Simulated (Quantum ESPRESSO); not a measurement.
# Input and output of a self-consistent single point for Ba (Cmcm, 2 atoms in the cell) (Quantum ESPRESSO)

Method: PBEsol, PSlibrary PAW (PBE) pseudopotentials (plane waves; Quantum ESPRESSO).

Input as run:

```fortran
&CONTROL
  calculation = 'scf',
  prefix = 'scf',
  outdir = './work',
  pseudo_dir = './',
  tprnfor = .true.,
  tstress = .true.,
/
&SYSTEM
  ibrav = 9,
  celldm(1) = 13.7289736790,
  celldm(2) = 0.675657186589,
  celldm(3) = 1.001799021619,
  nat = 2,
  ntyp = 1,
  ecutwfc = 45,
  ecutrho = 270,
  occupations = 'smearing',
  smearing = 'gaussian',
  degauss = 0.0073499,
  input_dft = 'pbesol',
/
&ELECTRONS
  conv_thr = 1e-10,
/
ATOMIC_SPECIES
Ba   137.3270  Ba.pbe-spn-kjpaw_psl.1.0.0.UPF
ATOMIC_POSITIONS {crystal}
Ba   -0.7441300000    0.2558700000   -0.2500000000
Ba   -0.2558700000    0.7441300000   -0.7500000000
K_POINTS {automatic}
6 6 3  0 0 0
```

Output (repeated stretches shortened):

```
     file Ba.pbe-spn-kjpaw_psl.1.0.0.UPF: wavefunction(s)  5S 6S renormalized
     G-vector sticks info
     --------------------
     sticks:   dense  smooth     PW     G-vecs:    dense   smooth      PW
     Sum        1371     911    275                65601    35749    6003

     bravais-lattice index     =            9
     lattice parameter (alat)  =      13.7290  a.u.
     unit-cell volume          =     875.7723 (a.u.)^3
     number of atoms/cell      =            2
     number of atomic types    =            1
     number of electrons       =        20.00
     number of Kohn-Sham states=           14
     kinetic-energy cutoff     =      45.0000  Ry
     charge density cutoff     =     270.0000  Ry
     scf convergence threshold =      1.0E-10
     mixing beta               =       0.7000
     number of iterations used =            8  plain     mixing
     Exchange-correlation= PBESOL
                           (   1   4  10   8   0   0   0)

     crystal axes: (cart. coord. in units of alat)
               a(1) = (   0.500000   0.337829   0.000000 )
               a(2) = (  -0.500000   0.337829   0.000000 )
               a(3) = (   0.000000   0.000000   1.001799 )

     reciprocal axes: (cart. coord. in units 2 pi/alat)
               b(1) = (  1.000000  1.480040 -0.000000 )
               b(2) = ( -1.000000  1.480040  0.000000 )
               b(3) = (  0.000000 -0.000000  0.998204 )

     ./Ba.pbe-spn-kjpaw_psl.1.0.0.UPF
     Pseudo is Projector augmented-wave + core cor, Zval = 10.0
     Shape of augmentation charge: PSQ
     Using radial grid of 1251 points,  7 beta functions with:
     Q(r) pseudized with 0 coefficients

     atomic species   valence    mass     pseudopotential
     Ba               10.00   137.32700     Ba( 1.00)

      8 Sym. Ops., with inversion, found ( 4 have fractional translation)

   Cartesian axes

     site n.     atom                  positions (alat units)
         1        Ba     tau(   1) = (  -0.5000000  -0.1649482  -0.2504498  )
         2        Ba     tau(   2) = (  -0.5000000   0.1649482  -0.7513493  )

     number of k points=    26  Gaussian smearing, width (Ry)=  0.0073
                       cart. coord. in units 2pi/alat
        k(    1) = (   0.0000000   0.0000000   0.0000000), wk =   0.0185185
        k(    2) = (   0.0000000   0.0000000   0.3327347), wk =   0.0370370
        k(    3) = (  -0.1666667   0.2466734   0.0000000), wk =   0.0740741
   [... 23 lines left out ...]

     Dense  grid:    65601 G-vectors     FFT dimensions: (  45,  45,  72)

     Smooth grid:    35749 G-vectors     FFT dimensions: (  36,  36,  60)

     Initial potential from superposition of free atoms

     starting charge      19.9667, renormalised to      20.0000

     Self-consistent Calculation

     iteration #  1     ecut=    45.00 Ry     beta= 0.70
     Davidson diagonalization with overlap
     ethr =  1.00E-02,  avg # of iterations =  7.2

     Threshold (ethr) on eigenvalues was too large:
     Diagonalizing with lowered threshold

     Davidson diagonalization with overlap
     ethr =  2.16E-04,  avg # of iterations =  4.9

     negative rho (up, down):  3.626E-02 0.000E+00

     total energy              =    -859.63257401 Ry
     estimated scf accuracy    <       0.09408797 Ry

     iteration #  2     ecut=    45.00 Ry     beta= 0.70
     Davidson diagonalization with overlap
     ethr =  4.70E-04,  avg # of iterations =  1.0

     negative rho (up, down):  2.412E-02 0.000E+00

     total energy              =    -859.63449255 Ry
     estimated scf accuracy    <       0.00164273 Ry

     iteration #  3     ecut=    45.00 Ry     beta= 0.70
     Davidson diagonalization with overlap
     ethr =  8.21E-06,  avg # of iterations =  6.0

     negative rho (up, down):  5.486E-03 0.000E+00

     total energy              =    -859.63538415 Ry
     estimated scf accuracy    <       0.01630112 Ry

   [... 23 blocks of this kind left out ...]

     iteration # 27     ecut=    45.00 Ry     beta= 0.70
     Davidson diagonalization with overlap
     ethr =  2.65E-12,  avg # of iterations =  1.0

     total energy              =    -859.63573427 Ry
     estimated scf accuracy    <          1.6E-10 Ry

     iteration # 28     ecut=    45.00 Ry     beta= 0.70
     Davidson diagonalization with overlap
     ethr =  7.88E-13,  avg # of iterations =  1.3

     End of self-consistent calculation

          k = 0.0000 0.0000 0.0000 (  4463 PWs)   bands (ev):

   -23.3911 -23.3543  -8.7569  -8.4488  -8.3348  -8.3339  -8.3280  -8.3243
     2.7798   4.6216   6.4067   6.5861   7.1301   7.4057

          k = 0.0000 0.0000 0.3327 (  4452 PWs)   bands (ev):

   -23.3819 -23.3635  -8.6566  -8.4471  -8.4164  -8.3558  -8.3331  -8.3297
     3.2425   4.2235   6.4031   6.6048   6.8974   7.0892

   [... 24 blocks of this kind left out ...]

     the Fermi energy is     5.5707 ev

!    total energy              =    -859.63573427 Ry
     estimated scf accuracy    <          1.3E-11 Ry
     smearing contrib. (-TS)   =      -0.00134288 Ry
     internal energy E=F+TS    =    -859.63439139 Ry

     The total energy is F=E-TS. E is the sum of the following terms:
     one-electron contribution =     -23.77988915 Ry
     hartree contribution      =      17.67660530 Ry
     xc contribution           =     -39.92387218 Ry
     ewald contribution        =     -76.06953124 Ry
     one-center paw contrib.   =    -737.53770413 Ry

     convergence has been achieved in  28 iterations

     Forces acting on atoms (cartesian axes, Ry/au):

     atom    1 type  1   force =     0.00000000   -0.00141750    0.00000000
     atom    2 type  1   force =     0.00000000    0.00141750    0.00000000

     Total force =     0.002005     Total SCF correction =     0.000001

          total   stress  (Ry/bohr**3)                   (kbar)     P=       -8.32
  -0.00006254   0.00000000   0.00000000           -9.20        0.00        0.00
  -0.00000000  -0.00003849   0.00000000           -0.00       -5.66        0.00
   0.00000000   0.00000000  -0.00006854            0.00        0.00      -10.08

   JOB DONE.
```

The run converged in 28 iterations.

The starting cell comes from a database of computed structures (which also holds hypothetical and non-ambient phases and stackings), without a prior relaxation at this level.

Cost on one core of a shared machine: roughly 80 s.
